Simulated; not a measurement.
Band offset of MgTe/CdTe (001) on InSb by the potential line-up, from a (001) superlattice of 15 double layers of MgTe and 5 of CdTe (both in the zinc blende type), in-plane lattice that of InSb; the cell holds Mg15Te20Cd5 (MgTe held in this type, which need not be the stable form). Offsets are the edge of CdTe less that of MgTe.

Values marked by level come from PBE (plane waves to 420 eV, PAW); HSE06 (plane waves to 420 eV, PAW). Geometries and values that name no level are of the first. Spin–orbit coupling is left out; with elements this heavy it can move edges by tenths of an eV. Its k-point mesh 5×5×1, Fermi–Dirac width 0.01 eV. HSE06 ran on meshes of its own (4×4×3); its edges and gaps are taken over the mesh and over extra points off it, mostly where PBE has its edges.

```json
[
 {"quantity (eV)": "valence edge over the bulk's mean potential (HSE06)", "MgTe": "-0.932", "CdTe": "-0.652"},
 {"quantity (eV)": "conduction edge over the same (HSE06)", "MgTe": "2.086", "CdTe": "0.743"}
]
```

In the superlattice the mean electrostatic potential energy in CdTe lies +0.252 eV against that in MgTe (PBE).

Work out the offsets and the type of alignment.

Valence: -0.652 − (-0.932) + (+0.252) = +0.532 eV. Conduction: 0.743 − (2.086) + (+0.252) = -1.091 eV. The junction is type I (straddling).
